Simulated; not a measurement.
## How far PBE and r2SCAN part for BaTiO3, electrons 3.0×10^21 cm⁻³

The parent structure is BaTiO3 (space group R3m, No. 160; a = 5.727 Å, c = 7.071 Å (hexagonal axes)).

(Cell as relaxed with PBE.)

Levels (PAW, earlier PAW set): PBE (420 eV, no spin-orbit coupling); r2SCAN (500 eV, spin-orbit coupling left out).

Each level relaxes its own structure.

| base | PBE | r2SCAN |
|---|---|---|
| volume per atom | 13.39 Å³ | 13.03 Å³ |
| lattice parameter a | 5.727 Å | 5.680 Å |
| band gap | 2.63 eV | 2.87 eV |

The change: electrons 3.0×10^21 cm⁻³, on a uniform background at fixed cell.

```csv
quantity,PBE,r2SCAN
gap between the host's bands,2.13 eV,…
shift of the gap caused by the change,-0.50 eV,…
largest internal atomic displacement,0.100 Å,…
```

Predict the r2SCAN column.


- gap between the host's bands, r2SCAN: 2.37 eV
- shift of the gap caused by the change, r2SCAN: -0.50 eV
- largest internal atomic displacement, r2SCAN: 0.141 Å

PBE's gap between the host's bands lies 0.24 eV below r2SCAN's; PBE's largest internal atomic displacement lies 0.041 Å below r2SCAN's; the two agree on the shift of the gap caused by the change. Neither level is exact; r2SCAN is the comparison here, not a measurement.

Charged cell with a jellium background: band edges are those of the host's band count, energies are not comparable with the neutral cell, and many-body gap narrowing is missing. Stability against distortions was not tested. The final runs are not spin-polarised. This is not the structure that BaTiO3 has at room temperature and ambient pressure.
